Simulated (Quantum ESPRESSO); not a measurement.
Output of a Quantum ESPRESSO run (abridged):

```
     Message from routine setup:
     using ibrav=0 with symmetry is DISCOURAGED, use correct ibrav instead
     G-vector sticks info
     --------------------
     sticks:   dense  smooth     PW     G-vecs:    dense   smooth      PW
     Sum        2849    2283    625               114963    82267   11841

     bravais-lattice index     =            0
     lattice parameter (alat)  =      13.0099  a.u.
     unit-cell volume          =    2407.1851 (a.u.)^3
     number of atoms/cell      =           24
     number of atomic types    =            3
     number of electrons       =       156.00
     number of Kohn-Sham states=           94
     kinetic-energy cutoff     =      40.0000  Ry
     charge density cutoff     =     200.0000  Ry
     scf convergence threshold =      1.0E-11
     mixing beta               =       0.5000
     number of iterations used =            8  plain     mixing
     Exchange-correlation= SLA  PZ   NOGX NOGC
                           (   1   1   0   0   0   0   0)

     crystal axes: (cart. coord. in units of alat)
               a(1) = (   1.000000   0.000000   0.000000 )
               a(2) = (   0.007563   1.057425   0.000000 )
               a(3) = (   0.124753   0.207179   1.033805 )

     reciprocal axes: (cart. coord. in units 2 pi/alat)
               b(1) = (  1.000000 -0.007152 -0.119240 )
               b(2) = (  0.000000  0.945694 -0.189521 )
               b(3) = (  0.000000  0.000000  0.967301 )

     ./sr_lda_v1.uspp.F.UPF
     Pseudo is Ultrasoft + core correction, Zval = 10.0
     Using radial grid of  883 points,  6 beta functions with:
     Q(r) pseudized with  6 coefficients,  rinner =    1.400   1.400   1.400
                                                       1.400   1.400

     ./p_lda_v1.5.uspp.F.UPF
     Pseudo is Ultrasoft + core correction, Zval =  5.0
     Using radial grid of  903 points,  6 beta functions with:
   [... lines left out ...]
        k(    3) = (   0.0000000   0.3152312  -0.0631738), wk =   0.1481481
        k(    4) = (   0.0000000   0.3152312   0.2592597), wk =   0.1481481
        k(    5) = (   0.0000000   0.3152312  -0.3856073), wk =   0.1481481
        k(    6) = (   0.3333333  -0.0023841  -0.0397466), wk =   0.1481481
        k(    7) = (   0.3333333  -0.0023841   0.2826869), wk =   0.1481481
        k(    8) = (   0.3333333  -0.0023841  -0.3621801), wk =   0.1481481
        k(    9) = (   0.3333333   0.3128471  -0.1029204), wk =   0.1481481
        k(   10) = (   0.3333333   0.3128471   0.2195131), wk =   0.1481481
        k(   11) = (   0.3333333   0.3128471  -0.4253539), wk =   0.1481481
        k(   12) = (   0.3333333  -0.3176154   0.0234272), wk =   0.1481481
        k(   13) = (   0.3333333  -0.3176154   0.3458607), wk =   0.1481481
        k(   14) = (   0.3333333  -0.3176154  -0.2990063), wk =   0.1481481

     Dense  grid:   114963 G-vectors     FFT dimensions: (  60,  64,  64)

     Smooth grid:    82267 G-vectors     FFT dimensions: (  54,  60,  60)

     Initial potential from superposition of free atoms

     starting charge     155.8912, renormalised to     156.0000

     negative rho (up, down):  2.567E-01 0.000E+00
     Self-consistent Calculation

     iteration #  1     ecut=    40.00 Ry     beta= 0.50
     Davidson diagonalization with overlap

---- Real-time Memory Report at c_bands before calling an iterative solver
           422 MiB given to the printing process from OS
           368 MiB allocation reported by mallinfo(arena+hblkhd)
------------------
     ethr =  1.00E-02,  avg # of iterations =  2.0

     negative rho (up, down):  2.593E-01 0.000E+00

     total energy              =    -859.93452876 Ry
     estimated scf accuracy    <       4.74543537 Ry

     iteration #  2     ecut=    40.00 Ry     beta= 0.50
     Davidson diagonalization with overlap

---- Real-time Memory Report at c_bands before calling an iterative solver
           722 MiB given to the printing process from OS
           417 MiB allocation reported by mallinfo(arena+hblkhd)
------------------
     ethr =  3.04E-03,  avg # of iterations =  2.0

     negative rho (up, down):  2.616E-01 0.000E+00

     total energy              =    -860.69260864 Ry
   [... lines left out ...]
     estimated scf accuracy    <       1.92841537 Ry

   [... 24 blocks of this kind left out ...]

     iteration # 28     ecut=    40.00 Ry     beta= 0.50
     Davidson diagonalization with overlap

---- Real-time Memory Report at c_bands before calling an iterative solver
           763 MiB given to the printing process from OS
           437 MiB allocation reported by mallinfo(arena+hblkhd)
------------------
     ethr =  1.00E-13,  avg # of iterations =  1.0

     negative rho (up, down):  2.665E-01 0.000E+00

     total energy              =    -861.56033602 Ry
     estimated scf accuracy    <          2.9E-11 Ry

     iteration # 29     ecut=    40.00 Ry     beta= 0.50
     Davidson diagonalization with overlap

---- Real-time Memory Report at c_bands before calling an iterative solver
           763 MiB given to the printing process from OS
           437 MiB allocation reported by mallinfo(arena+hblkhd)
------------------
     ethr =  1.00E-13,  avg # of iterations =  1.0

     negative rho (up, down):  2.665E-01 0.000E+00
     End of self-consistent calculation

          k = 0.0000 0.0000 0.0000 ( 10261 PWs)   bands (ev):

   -28.4867 -28.4816 -28.0401 -28.0336 -16.2418 -16.1376 -16.0689 -16.0576
   -13.8410 -13.7797 -13.7109 -13.6961 -13.6384 -13.6131 -13.5438 -13.5350
   -13.4744 -13.4193 -13.3311 -13.3092 -10.5130 -10.4919 -10.4286 -10.4177
   -10.3979 -10.3884 -10.1055 -10.0530 -10.0334 -10.0104  -9.9690  -9.9544
    -3.5092  -3.0362  -2.9293  -2.9132  -1.3141  -1.3046  -1.2068  -1.0948
    -1.0642  -1.0221  -0.8626  -0.7546  -0.5342  -0.5273  -0.4661  -0.4575
     0.6708   0.8476   0.9411   1.0234   1.0451   1.1596   1.1687   1.2543
     1.3076   1.4075   1.5542   1.7194   1.7666   1.7974   1.8651   1.9290
     2.0223   2.2096   2.2772   2.3585   2.8059   2.9322   2.9674   3.0955
     3.0958   3.2367   3.2443   3.2666   3.2667   3.3793   3.4710   3.5151
     8.9788  10.6297  10.8470  10.9469  11.1448  11.1987  11.3894  11.4243
    11.5049  11.6333  11.7807  11.8860  12.0699  12.1355

     occupation numbers
     1.0000   1.0000   1.0000   1.0000   1.0000   1.0000   1.0000   1.0000
     1.0000   1.0000   1.0000   1.0000   1.0000   1.0000   1.0000   1.0000
     1.0000   1.0000   1.0000   1.0000   1.0000   1.0000   1.0000   1.0000
     1.0000   1.0000   1.0000   1.0000   1.0000   1.0000   1.0000   1.0000
     1.0000   1.0000   1.0000   1.0000   1.0000   1.0000   1.0000   1.0000
     1.0000   1.0000   1.0000   1.0000   1.0000   1.0000   1.0000   1.0000
     1.0000   1.0000   1.0000   1.0000   1.0000   1.0000   1.0000   1.0000
     1.0000   1.0000   1.0000   1.0000   1.0000   1.0000   1.0000   1.0000
     1.0000   1.0000   1.0000   1.0000   1.0000   0.9999   0.9998   0.9979
     0.9979   0.9666   0.9612   0.9408   0.9406   0.6251   0.2103   0.0993
     0.0000   0.0000   0.0000   0.0000   0.0000   0.0000   0.0000   0.0000
     0.0000   0.0000   0.0000   0.0000   0.0000   0.0000

          k = 0.0000 0.0000 0.3224 ( 10274 PWs)   bands (ev):

   -28.4863 -28.4820 -28.0400 -28.0337 -16.2250 -16.1719 -16.0885 -16.0580
   -13.8397 -13.7718 -13.7282 -13.6420 -13.6059 -13.5984 -13.5278 -13.4817
   [... lines left out ...]
     the Fermi energy is     3.4049 ev
!    total energy              =    -861.56033602 Ry
   [... lines left out ...]
     atom   13 type  3   force =     0.00786789   -0.00525224    0.01690006
     atom   14 type  3   force =    -0.00786789    0.00525224   -0.01690006
     atom   15 type  3   force =    -0.00205271    0.00907953    0.01213368
     atom   16 type  3   force =     0.00205271   -0.00907953   -0.01213368
     atom   17 type  3   force =     0.00823132   -0.01255476    0.01327382
     atom   18 type  3   force =    -0.00823132    0.01255476   -0.01327382
     atom   19 type  3   force =    -0.00451722    0.00096468    0.00743167
     atom   20 type  3   force =     0.00451722   -0.00096468   -0.00743167
     atom   21 type  3   force =     0.00437110    0.00120997   -0.00439155
     atom   22 type  3   force =    -0.00437110   -0.00120997    0.00439155
     atom   23 type  3   force =    -0.00643385   -0.00116870   -0.00688510
     atom   24 type  3   force =     0.00643385    0.00116870    0.00688510

     Total force =     0.061438     Total SCF correction =     0.000001

     negative rho (up, down):  2.665E-01 0.000E+00
          total   stress  (Ry/bohr**3)                   (kbar)     P=      -66.67
  -0.00043659   0.00000140   0.00000391          -64.22        0.21        0.57
   0.00000140  -0.00045102  -0.00000373            0.21      -66.35       -0.55
   0.00000391  -0.00000373  -0.00047210            0.57       -0.55      -69.45

   JOB DONE.
```

**Question.** Write an input that gives this output.

**Answer.** Other spellings and defaults could give the same log, and not every line can be read from it. The input that was run (DFT, LDA (PZ), plane waves, GBRV 1.5 ultrasoft (LDA) pseudopotentials):

```fortran
&CONTROL
  calculation = 'scf',
  prefix = 'SrPO4',
  outdir = './tmp',
  pseudo_dir = './',
  verbosity = 'high',
  tprnfor = .true.,
  tstress = .true.,
/
&SYSTEM
  ibrav = 0,
  nat = 24,
  ntyp = 3,
  ecutwfc = 40,
  ecutrho = 200,
  occupations = 'smearing',
  smearing = 'fd',
  degauss = 0.0036749,
/
&ELECTRONS
  conv_thr = 1.0e-11,
  mixing_beta = 0.5,
/
ATOMIC_SPECIES
Sr    87.6200  sr_lda_v1.uspp.F.UPF
P     30.9738  p_lda_v1.5.uspp.F.UPF
O     15.9990  o_lda_v1.2.uspp.F.UPF
ATOMIC_POSITIONS {crystal}
Sr    0.55296000    0.69523000    0.24463000
Sr    0.44704000    0.30477000    0.75537000
Sr    0.14239000    0.81552000    0.68902000
Sr    0.85761000    0.18448000    0.31098000
P     0.37653000    0.20384000    0.28976000
P     0.62347000    0.79616000    0.71024000
P     0.05028000    0.70464000    0.21727000
P     0.94972000    0.29536000    0.78273000
O     0.19503000    0.12516000    0.42530000
O     0.80497000    0.87484000    0.57470000
O     0.49351000    0.33932000    0.37756000
O     0.50649000    0.66068000    0.62244000
O     0.31664000    0.30404000    0.09721000
O     0.68336000    0.69596000    0.90279000
O     0.51466000    0.04312000    0.24805000
O     0.48534000    0.95688000    0.75195000
O     0.92701000    0.88463000    0.17722000
O     0.07299000    0.11537000    0.82278000
O     0.18503000    0.69210000    0.03571000
O     0.81497000    0.30790000    0.96429000
O     0.90215000    0.53953000    0.27405000
O     0.09785000    0.46047000    0.72595000
O     0.18370000    0.70931000    0.37179000
O     0.81630000    0.29069000    0.62821000
K_POINTS {automatic}
3 3 3  0 0 0
CELL_PARAMETERS {angstrom}
   6.88454000     0.00000000     0.00000000
   0.05206900     7.27988400     0.00000000
   0.85886400     1.42633400     7.11727100
```

The starting cell comes from a database of computed structures (which also holds hypothetical and non-ambient phases and stackings), without a prior relaxation at this level. With a pressure of about -7 GPa the cell is away from its equilibrium volume at this level. The run gives no clean gap (levels at the Fermi energy touch, overlap or are partly filled at this smearing), which alone does not show that the compound is a metal. Sr²⁺ and PO₄³⁻ would need one more electron per formula unit (the composition is that of SrHPO₄ without its hydrogen), so the O 2p bands are left with holes. The run was not spin-polarised, and a magnetic state of these holes, which could lie lower and open a gap, was not tried.
